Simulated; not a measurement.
Base system: AlCo in the CsCl type structure (space group Pm-3m, No. 221; a = 2.824 Å; weakly magnetic (sensitive to the mesh)). Axes: x, y, z lie along the cube axes.

Method: r2SCAN, no SOC.

For the base:

| Quantity | Value |
|---|---|
| Shortest interatomic distance | 2.446 Å |
| Pressure | 0.0 GPa |

It is then changed as follows: compressive biaxial strain of 1.31 % in the plane normal to [001], as in epitaxy on a mismatched substrate; the out-of-plane cell vector and the atoms relax.

Estimate the effect on the energy relative to the base, shortest interatomic distance and pressure.

The energy increases by 3.5 meV/atom; the shortest interatomic distance drops by 0.0074 Å (2.446 Å → 2.438 Å); the pressure (mean of the normal stresses, compression positive) goes from zero to 2.3 GPa.

Other magnetic orders, which the real material may have, were not ruled out. Without a gap, meshes like the base's 16×16×16 leave anisotropic stresses uncertain by several tenths of a GPa, and small strain energies with them. No phonon test of stability was made. Seeded moments were not kept for the base.
